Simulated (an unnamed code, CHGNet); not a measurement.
## Lattice parameter a of cubic perovskite CsHgCl3: levels of theory against measurement

Reference value: 5.41 Å (measured, temperature not stated, not corrected to a static lattice; as tabulated in Moreira and Dias (2007), arXiv:cond-mat/0703451).

```
level (code)            value (Å)  difference (%)
----------------------  ---------  --------------
CHGNet-r²SCAN (CHGNet)      5.327           -1.53
PBE (unnamed code)                5.397           -0.24
PBE-D3(BJ) (unnamed code)         5.331           -1.46
r²SCAN+SOC (unnamed code)         5.318           -1.70
HSE06 (unnamed code)              5.342           -1.26
```

The reference's temperature isn't stated, so close values are not ranked against it. Off by more than 1.25 % (a bound picked here): CHGNet-r²SCAN (-1.53 %), PBE-D3(BJ) (-1.46 %), r²SCAN+SOC (-1.70 %), HSE06 (-1.26 %).

The measured value isn't corrected to a static lattice, so vibrations enter the comparison. A static lattice is as a rule a little smaller than the measured one.  Density-functional levels without +SOC have no spin–orbit coupling. CHGNet-r²SCAN, PBE, PBE-D3(BJ), r²SCAN+SOC, HSE06: the relaxation could not lower the start's symmetry, so the cell can be a saddle point above a distorted one. Cutoffs and k meshes differ between the levels. The unnamed code's density-functional and Hartree–Fock values are scalar-relativistic unless marked +SOC, with PAW data made under PBE.

Machine-learned potentials (CHGNet-r²SCAN) are trained on DFT data, which may include these solids.

Differences are worked out from the printed values.

The unnamed code is a first-principles code.
